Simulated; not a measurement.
Consider Ti3Al (space group P6_3/mmc, No. 194; a = 5.7556 Å, c = 4.6550 Å). Axes: x lies along a and z along c of the hexagonal cell.

The values are results of PBE (PAW; 420 eV plane waves; no spin-orbit coupling), not measurements.

For the base:

```
Item                             Value
-----------------------------  -------
Pressure                       0.0 GPa
Shortest interatomic distance  2.825 Å
```

Modification: the cell is compressed by 2.67 % along x with no lateral relaxation; the atoms relax in the strained cell.

**Question.** Predict the new energy relative to the base.

**Answer.** The energy increases by 7.4 meV/atom.

**Question.** Estimate the effect on the pressure.

**Answer.** The pressure (mean of the normal stresses, compression positive) goes from zero to 3.2 GPa.

**Question.** What happens to the shortest interatomic distance?

**Answer.** The shortest interatomic distance falls by 0.054 Å, from 2.825 Å to 2.771 Å.

Stability against distortions was not tested. The final runs are not spin-polarised.
